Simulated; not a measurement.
Starting structure for Pt on the 1x1 (100) surface of monoclinic ZrO2 (cut with top plane 2 O), one in a 1x1 cell, started at the site 'bridge O-O (span 5.4 Å)'.

Host crystal: monoclinic ZrO2, with a band gap (PBE, scalar-relativistic without spin-orbit coupling).

```
CELL_PARAMETERS angstrom
      5.24177     0.00000     0.00000
      0.00000     5.37884     0.00000
      0.00000     0.00000    29.00000
ATOMIC_POSITIONS crystal
  O  0.19624 0.87249 0.33776
  O  0.30376 0.37249 0.33776
  Zr 0.07348 0.16444 0.37438
  Zr 0.42652 0.66444 0.37438
  O  0.74107 0.90195 0.40069
  O  0.75893 0.40195 0.40069
  O  0.24260 0.43749 0.42438
  O  0.25740 0.93749 0.42438
  Zr 0.55443 0.17422 0.45111
  Zr 0.94557 0.67422 0.45111
  O  0.66766 0.50149 0.48762
  O  0.83234 0.00149 0.48762
  O  0.16766 0.67438 0.51238
  O  0.33234 0.17438 0.51238
  Zr 0.05443 0.00165 0.54889
  Zr 0.44557 0.50165 0.54889
  O  0.74260 0.73839 0.57562
  O  0.75740 0.23839 0.57562
  O  0.24107 0.27393 0.59931
  O  0.25893 0.77393 0.59931
  Zr 0.57348 0.01144 0.62562
  Zr 0.92652 0.51144 0.62562
  O  0.69624 0.30339 0.66224
  O  0.80376 0.80339 0.66224
  Pt 0.25000 0.05339 0.71879
```

Level of theory: PBE (plane waves to 420 eV, PAW).

Model: 25-atom slab, 9.4 Å thick at the start under the adsorbate (thin: gaps and levels are the slab's own), 4x4x1 mesh, Fermi-Dirac 0.01 eV, dipole correction, 12 atoms held, the rest relaxed; no symmetry held; spin-polarised, no spin-orbit, no U, no dispersion correction. Held atoms (counted from 1): 1, 2, 3, 4, 5, 6, 7, 8, 9, 10, 11, 12.

Question: Which atoms move most when this structure relaxes, how far, and what energy is gained?

Answer: the energy falls by 2.13 eV. The run ends with a moment of 0.0 μB a cell. At the end it is bonded to O + 3 Zr. In PBE it is, or lies within 0.03 eV of, the lowest of the starts that converged. Moves over a fifth of the largest (Å, atoms counted from 1):

| atom | Δx | Δy | Δz |
|---|---|---|---|
| Pt25 | -0.56 | 0.07 | -0.90 |
| O24 | 0.34 | 0.24 | 0.09 |
| O23 | -0.26 | 0.22 | 0.01 |

Path of the relaxation:

```csv
step,E − E_final (eV),largest force component (eV/Å)
1,2.132,1.219
3,1.391,1.067
4,1.047,1.215
6,0.195,1.152
8,0.090,0.825
10,0.007,0.149
11,0.002,0.089
13,0.000,0.028
```
